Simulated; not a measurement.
Cell and atoms of liquid or glassy (it is in mid-quench) Al$_{32}$O$_{48}$: The frame is taken from the quench, at a set temperature of 2175 K (mean kinetic temperature of the ramp that ends there 2435 K), run with the CHGNet potential and a short-range wall. O atoms were pushed apart under 1.9 Å during the dynamics, to hinder bonds among them. The volume is set by the preparation, not predicted. It is a model cell: composition and starting density were chosen by hand, and all elements were melted together. The stretch lasted under a few ps.

```xyz
80
Lattice="9.4956 0.0000 0.0000 0.0000 9.4956 0.0000 0.0000 0.0000 9.4956" Properties=species:S:1:pos:R:3 pbc="T T T"
Al     0.3710     0.6428     4.9686
Al     7.0151     6.8516     7.6199
Al     0.1799     4.9610     8.6193
Al     4.9245     1.7010     7.9730
Al     0.3149     7.1747     5.2412
Al     5.4407     7.8610     0.2946
Al     7.5758     1.9766     9.0928
Al     6.6948     1.7106     4.8261
Al     5.0644     9.0848     6.6664
Al     5.0851     5.7689     5.0293
Al     2.0347     5.0568     6.3478
Al     5.1471     1.2262     1.6113
Al     0.2905     4.9245     2.5695
Al     4.6110     4.9704     1.4196
Al     2.0033     0.3827     0.2679
Al     7.5631     5.8611     0.5496
Al     7.3494     8.0171     4.4339
Al     2.7041     3.4067     9.0245
Al     7.3973     8.9485     1.0912
Al     1.0115     1.7175     7.7954
Al     8.6697     0.1373     7.5278
Al     2.3432     8.0557     7.4362
Al     5.7256     3.3803     2.9453
Al     8.0608     2.1633     2.8225
Al     4.9391     8.2322     3.1170
Al     2.9834     1.6845     5.8661
Al     0.2680     7.7414     2.2540
Al     7.9647     4.6679     5.1380
Al     2.2190     6.7769     0.3827
Al     3.1322     0.7832     3.0531
Al     2.8033     3.5462     3.6870
Al     4.6600     5.3043     7.6530
O      8.1528     6.3813     4.6522
O      1.7378     6.7698     6.1528
O      9.0582     6.1000     1.4822
O      8.1565     9.4132     9.1419
O      6.9322     7.2976     0.7807
O      4.4500     4.4434     3.7940
O      3.5423     8.8158     6.2101
O      0.8143     6.6302     3.5540
O      3.2348     1.3343     7.5048
O      4.3138     2.9588     1.7891
O      8.5002     4.0668     9.3748
O      1.4275     4.1100     7.7995
O      5.4279     6.5147     8.6631
O      3.6208     2.1043     4.2446
O      8.7924     1.9040     7.6087
O      6.0558     9.3475     1.9428
O      2.4585     3.6900     5.5088
O      1.6403     2.1762     0.0756
O      6.5605     3.4911     5.1375
O      6.3441     0.0288     4.6187
O      3.8731     5.8705     6.2794
O      0.9990     9.2161     8.0553
O      1.7306     4.0850     2.4715
O      1.2923     1.5674     6.2786
O      3.5900     0.4928     1.2565
O      4.2886     3.6065     8.1494
O      8.4704     4.0296     3.3462
O      5.6229     1.1183     6.4267
O      1.4899     0.3733     3.3684
O      1.5135     8.2865     1.1421
O      0.0586     8.8502     5.9275
O      6.1310     7.1698     4.0742
O      5.7379     1.8138     9.3966
O      8.4662     1.4316     4.4516
O      1.3723     6.5704     8.4539
O      6.3422     1.7763     2.9275
O      7.6092     8.1110     6.6777
O      6.2154     5.5221     6.4495
O      4.4004     6.9489     1.7981
O      3.2836     7.8794     8.9931
O      9.4054     4.7006     6.1412
O      8.2257     1.7374     1.3857
O      8.4009     8.5947     2.9320
O      6.2854     4.3292     1.3998
O      3.1676     5.0608     0.3288
O      5.4295     9.1692     8.4790
O      3.7443     9.0694     4.0372
O      8.5135     6.4051     8.3371
```

All values below come from PBE, scalar-relativistic without spin-orbit coupling (plane waves to 420 eV, PAW). Sampling: the zone centre alone; Fermi-Dirac width 0.1 eV; no spin polarisation.

Problem. What static pressure (without the ions' kinetic part) does the frame have on this sampling and cutoff?

Solution. 9.67 GPa

Problem. Which atoms bear the largest forces, and how large is the r.m.s. force component?

Solution. O64 (13.28 eV/Å along [-0.87, -0.45, -0.18]), O74 (9.70 eV/Å along [0.06, -0.28, -0.96]), O56 (9.20 eV/Å along [-0.01, -0.13, -0.99]), Al16 (8.43 eV/Å along [0.45, -0.88, -0.16]), Al6 (8.35 eV/Å along [-0.97, 0.04, -0.24]), Al24 (8.29 eV/Å along [0.37, 0.41, 0.83]), Al17 (8.16 eV/Å along [0.77, 0.56, 0.31]), Al19 (6.48 eV/Å along [0.94, 0.15, 0.30]). The r.m.s. component is 2.44 eV/Å.
